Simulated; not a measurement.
## Worked example: self-consistent single point of WSi₂ (I4/mmm, 3 atoms in the cell) in the unnamed code

Level of theory: PBE, PAW files (plane waves; the unnamed code).

This input was run:

Unnamed-code input:
```yaml
crystal:
  lattice:
    - [-1.593284, 1.593284, 3.886421]
    - [1.593284, -1.593284, 3.886421]
    - [1.593284, 1.593284, -3.886421]
  atoms:
    - { symbol: Si, position: [0.665000, 0.665000, 0.000000] }
    - { symbol: Si, position: [0.335000, 0.335000, 0.000000] }
    - { symbol: W, position: [0.000000, 0.000000, 0.000000] }
basis:
  ecutwfc: 30.9 Ry
kpoints:
  mp_grid: { grid: [14, 14, 14] }
hamiltonian:
  xc: pbe
  pseudopotentials: { paw: { folder: ./paw }, kind: paw }
scf:
  occupations: { method: cold, width: 0.0147 Ry }
output:
  forces: true
  eigenvalues: true
  stress: true
```

Output, abridged:

```
Pseudopotentials: kind: paw
Pseudopotential: Si, paw, valence charge 4
Pseudopotential: W, paw, valence charge 14
Crystal: 3 atoms, lattice volume = 39.464 Å³
Basis set: ecut = 420.4159175005146 eV, 769 PW (Γ), exchange–correlation on 64×64×64 points (8 copies of the dense FFT grid, shifted against one another)
Bands: 15, of which v1, the nominal top of the filled ones, is band 11 counted from 1 (10 counted from 0)
Symmetry: 16 space group operations
Space group: I4/mmm (ITA 139), of the structure as read, at distance tolerance 3.4e-5 Å
k-points: 244 of 2744
Initial density: superposition of atomic densities (chi_scale 0.1, normalization cell, long waves kept (reshape's long-wave potential 0.00 eV rms))
Initial wavefunctions: pseudopotential atomic-orbital guess
Eigensolver: davidson
Functional: x = pbe(κ = 0.804, μ = 0.2195149727645171), c = pbe(β = 0.06672455060314922)
SCF iter   1: F=—  HF=-11658.815346 eV  |F-HF|=—  |Δ(HF+E_count)|=         —  Δρ=5.03e-2  dr2=9.97e-1  ethr=3.10e-3  ⟨swp⟩=5.3  Hψ=21345  notcnv=0
all-band conjugate gradients solve this SCF's bands
preconditioner: auto → Kerker (q_TF=auto, 2.475 Å⁻¹)
SCF iter   2: F=—  HF=-11658.579795 eV  |F-HF|=—  |Δ(HF+E_count)|=   2.36e-1  S|Δr|=    0.00e0  Δρ=2.69e-2  dr2=2.17e-1  ethr=3.10e-3  ⟨swp⟩=2.2  Hψ=6775  notcnv=0
SCF iter   3: F=—  HF=-11658.515200 eV  |F-HF|=—  |Δ(HF+E_count)|=   6.46e-2  S|Δr|=    0.00e0  Δρ=6.91e-3  dr2=1.47e-2  ethr=9.87e-4  ⟨swp⟩=2.7  Hψ=6529  notcnv=0
SCF iter   4: F=—  HF=-11658.510950 eV  |F-HF|=—  |Δ(HF+E_count)|=   4.25e-3  S|Δr|=    0.00e0  Δρ=5.40e-4  dr2=6.46e-5  ethr=6.70e-5  ⟨swp⟩=2.6  Hψ=5607  notcnv=0
SCF iter   5: F=—  HF=-11658.510950 eV  |F-HF|=—  |Δ(HF+E_count)|=   1.85e-7  S|Δr|=    0.00e0  Δρ=7.17e-5  dr2=1.66e-6  ethr=2.94e-7  ⟨swp⟩=2.1  Hψ=5548  notcnv=0  defer=3
SCF iter   6: F=-11658.510950 eV  HF=-11658.510950 eV  |F-HF|=8.13e-9  |Δ(HF+E_count)|=   1.05e-7  S|Δr|=    0.00e0  Δρ=1.49e-5  dr2=7.44e-8  ethr=4.55e-10  ⟨swp⟩=6.7  Hψ=18509  notcnv=0
SCF 1 converged in 6 iterations: F = -11658.510950 eV  dr2 = 7.44e-8
SCF converged after 6 iterations
Stability not checked (fill_not_monotonic)
Free energy (F): -11658.510950 eV
Harris-Foulkes:  -11658.510950 eV  (|F-HF|=8.13e-9)
Internal energy: -11658.513860 eV  (E = F + TS)
E sigma→0 (E₀):  -11658.511920 eV
Entropy (-TS):   0.002909 eV (0.970 meV/atom)
Fermi energy:    17.108571 eV
--- Per-component energies (eV) ---
  E_band       = -72.690844
  E_kinetic    = 515.403697
  E_local      = -867.785193  (includes V_loc(G=0)·N_el)
  E_nonlocal   = 18.548511
  E_hartree    = 380.423338
  E_xc         = -385.977243
  E_vxc        = -334.191925  (∫ρ·V_xc dr)
  E_paw        = -9601.036756  (= ΣΔE_a)
  E_vpaw       = -165.516656  (= ΣTr[D̂ρ^β])
  E_aug_tail   = 0.000208  (compensation charges beyond the density's cutoff)
  E_ewald      = -1718.090423
  E_smearing   = 0.002909  (= −TS)
  E_closure    = -0.000000  (closes the sum)
  Σ components = -11658.510950   (vs F -11658.510950, Δ=0.00e0)
--- Forces (eV/Å), atoms counted from 1 ---
  atom   1  Si    -0.00000000    -0.00000000     0.18482183
  atom   2  Si     0.00000000    -0.00000000    -0.18482183
  atom   3  W      0.00000000     0.00000000     0.00000000
  max |Σ_I F_I| component: 6.25e-17 eV/Å
--- Stress (GPa, compression-positive) ---
        9.146211       0.000000      -0.000000
        0.000000       9.146211      -0.000000
        0.000000       0.000000       9.907700
  P = ⅓ Tr σ = 9.4000 GPa (94.000 kbar)
  The stress holds the Pulay correction. Without it, at fixed plane waves, as pw.x and ABINIT print it: P = 9.3564 GPa
--- Band table (eV; the first three rows and the last of 244) ---
  k-point 0: bands = ["-56.6125", "-20.9073", "-20.8767", "-20.8767", "2.8491", "10.1014", "13.4119", "13.6770", "14.2312", "14.2312", "17.7645", "19.9951", "20.0577", "20.2645", "20.2645"]
  k-point 1: bands = ["-56.6117", "-20.9050", "-20.8885", "-20.8870", "3.0188", "10.2559", "12.8657", "13.7183", "13.7995", "14.8007", "16.9355", "19.8279", "20.3933", "20.4481", "20.5096"]
  k-point 2: bands = ["-56.6093", "-20.9207", "-20.9157", "-20.8986", "3.5150", "10.6709", "12.2082", "12.8790", "13.8515", "15.3583", "15.3869", "19.6899", "20.7034", "20.7911", "21.3128"]
  k-point 243: bands = ["-56.6124", "-20.9271", "-20.8782", "-20.8782", "5.1908", "5.9161", "13.1425", "14.5091", "16.3078", "16.3078", "16.6177", "16.6177", "17.9495", "21.7300", "22.2927"]
```

The run converged in 6 iterations.

The starting cell has typed, rounded lattice constants, without a prior relaxation at this level. Its lattice was rescaled by a random factor within 2.5 % of one. Spin-orbit coupling is off. Spin polarisation is off. With a pressure of about 9 GPa the cell is away from its equilibrium volume at this level. The unnamed code's pressure includes its estimate of the finite-basis (Pulay) stress.
